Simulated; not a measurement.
The reference is AlP in the zinc blende structure (space group F-43m, No. 216; a = 5.5073 Å). Axes: x, y, z lie along the cube axes.

Computed with PBE/PAW, no spin-orbit coupling, earlier PAW set.

Strains are applied to the cell and any free atomic positions relax; under biaxial strain the out-of-plane vector relaxes too; under stress the whole cell relaxes.

One change was made to it. Results:

```
quantity                base    after
-------------------  -------  -------
smallest direct gap  3.09 eV  2.53 eV
band gap             1.63 eV  1.34 eV
```

Q: What was done to the base?
A) tensor shear ε_yz = +3.54 %
B) uniaxial stress, 8 GPa tension along x
C) biaxial strain +3.69 %, plane normal [111], relaxed out of plane

A: B, uniaxial stress, 8 GPa tension along x. For comparison, the band gap in the other runs: biaxial strain +3.69 %, plane normal [111], relaxed out of plane gives 1.43 eV; tensor shear ε_yz = +3.54 % gives 1.09 eV.

Stability under load was not tested beyond the relaxation.
